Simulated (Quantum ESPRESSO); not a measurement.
Quantum ESPRESSO is run on CdI2 (P-3m1, 15 atoms in the cell), and the run fails. The aim is a self-consistent single point with DFT, LDA (PZ), plane waves, GBRV 1.5 ultrasoft (LDA) pseudopotentials.

Cell that was meant: a = 4.3743 Å, b = 4.3743 Å, c = 37.0930 Å, α = 90.00°, β = 90.00°, γ = 120.00°.

Part of the input:

```fortran
/
ATOMIC_SPECIES
Cd   112.4140  cd_lda_v1.uspp.F.UPF
I    126.9045  I.pbe.UPF
CELL_PARAMETERS angstrom
   4.3742791517     0.0000000000     0.0000000000
  -2.1871395758     3.7882368686     0.0000000000
```

The program printed (abridged):

```
 %%%%%%%%%%%%%%%%%%%%%%%%%%%%%%%%%%%%%%%%%%%%%%%%%%%%%%%%%%%%%%%%%%%%%%%%%%%%%%
     Error in routine readpp (1):
     file ./I.pbe.UPF not found
 %%%%%%%%%%%%%%%%%%%%%%%%%%%%%%%%%%%%%%%%%%%%%%%%%%%%%%%%%%%%%%%%%%%%%%%%%%%%%%

     stopping ...
```

**Question.** From the messages shown, name the fault and mend the input.

**Answer.** The fault is a potential or basis that cannot be found. The input names a file or set that is not where the program looks, or that does not exist under that name. To fix it, name the iodine file of the same LDA set as the cadmium one. Supplying a PBE file under the name given would not do, since the run is meant to be LDA throughout. The program stopped before any SCF iteration.

An input that runs soundly differs in these lines (not the only fix; some lines may just follow from the change or write a value another way):
```diff
-I    126.9045  I.pbe.UPF
+I    126.9045  i_lda_v1.uspp.F.UPF
```

With that input, the run converged in 12 iterations: free energy E − TS -16599.3504 eV; top of the valence band (on the code's own zero) 2.32 eV; gap on the k-point mesh 2.01 eV; pressure -3.83 GPa; largest force (vector length) 0.597 eV/Å (DFT, LDA (PZ), plane waves, GBRV 1.5 ultrasoft (LDA) pseudopotentials).

On the sound input: the starting cell comes from a database of computed structures (which also holds hypothetical and non-ambient phases and stackings), without a prior relaxation at this level. Its lattice was rescaled by a random factor within 2.5 % of one. Spin-orbit coupling is off. With a pressure of about -4 GPa the cell is away from its equilibrium volume at this level.
